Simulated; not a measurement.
Worked example: self-consistent single point of GaSb (F-43m, 2 atoms in the cell) in the unnamed code.

Method: RPBE, PAW files made with PBE (plane waves; the unnamed code).

```xyz
2
Lattice="0.0000 3.1085 3.1085 3.1085 0.0000 3.1085 3.1085 3.1085 0.0000" Properties=species:S:1:pos:R:3 pbc="T T T"
Ga     0.0000     0.0000     0.0000
Sb     4.6627     4.6627     4.6627
```

Reference input (self-consistent single point, DFT, PBE, plane waves, PAW files): kpoints.mp_grid.grid = 6 6 6; hamiltonian.xc = pbe; hamiltonian.pseudopotentials = {kind: paw} (the program's default PAW files); scf.occupations.method = methfessel_paxton; scf.occupations.width = 0.1 eV. This run's input differs from it in these lines:

Unnamed-code input:
```diff
@@ -12,3 +12,3 @@
 hamiltonian:
-  xc: pbe
+  xc: rpbe
   pseudopotentials: { paw: { folder: ./paw }, kind: paw }
```

Output (repeated stretches shortened):

```
SCF iter   1: F=—  HF=-10282.239304 eV  |F-HF|=—  |Δ(HF+E_count)|=         —  Δρ=3.22e-2  dr2=4.01e-1  ethr=3.10e-3  ⟨swp⟩=5.9  Hψ=1511  notcnv=0
all-band conjugate gradients solve this SCF's bands
preconditioner: auto → none
SCF iter   2: F=—  HF=-10282.223417 eV  |F-HF|=—  |Δ(HF+E_count)|=   1.59e-2  S|Δr|=    0.00e0  Δρ=1.48e-2  dr2=7.88e-2  ethr=1.43e-3  ⟨swp⟩=2.1  Hψ=479  notcnv=0
   [... lines left out ...]
SCF iter   6: F=—  HF=-10282.230155 eV  |F-HF|=—  |Δ(HF+E_count)|=   5.88e-5  S|Δr|=    0.00e0  Δρ=5.95e-5  dr2=1.47e-6  ethr=1.08e-7  ⟨swp⟩=2.0  Hψ=510  notcnv=0
SCF iter   7: F=—  HF=-10282.230157 eV  |F-HF|=—  |Δ(HF+E_count)|=   1.26e-6  S|Δr|=    0.00e0  Δρ=1.20e-5  dr2=1.09e-7  ethr=5.24e-9  ⟨swp⟩=2.0  Hψ=513  notcnv=0
SCF iter   8: F=-10282.230157 eV  HF=-10282.230157 eV  |F-HF|=8.10e-9  |Δ(HF+E_count)|=   5.46e-7  S|Δr|=    0.00e0  Δρ=2.28e-6  dr2=3.49e-9  ethr=3.57e-10  ⟨swp⟩=7.1  Hψ=1368  notcnv=0
SCF 1 converged in 8 iterations: F = -10282.230157 eV  dr2 = 3.49e-9
Stability not checked (fill_not_monotonic)
Free energy (F): -10282.230157 eV
Internal energy: -10282.229820 eV  (E = F + TS)
E sigma→0 (E₀):  -10282.230073 eV
Entropy (-TS):   -0.000337 eV (-0.168 meV/atom)
Fermi energy:    7.344839 eV
--- Forces (eV/Å), atoms counted from 1 ---
  atom   1  Ga    -0.00000000    -0.00000000     0.00000000
  atom   2  Sb     0.00000000    -0.00000000    -0.00000000
--- Stress (GPa, compression-positive) ---
        1.516337       0.000000      -0.000000
       -0.000000       1.516337       0.000000
        0.000000       0.000000       1.516337
  P = ⅓ Tr σ = 1.5163 GPa (15.163 kbar)
  The stress holds the Pulay correction. Without it, at fixed plane waves, as pw.x and ABINIT print it: P = 1.4913 GPa
```

The run converged in 8 iterations. Against the reference run the pressure goes from 0.03 to 1.52 GPa.

The starting cell comes from a database of computed structures (which also holds hypothetical and non-ambient phases and stackings), without a prior relaxation at this level. Its lattice was rescaled by a random factor within 2.5 % of one. The unnamed code's pressure includes its estimate of the finite-basis (Pulay) stress. The run gives no clean gap (levels at the Fermi energy touch, overlap or are partly filled at this smearing), which alone does not show that the compound is a metal.
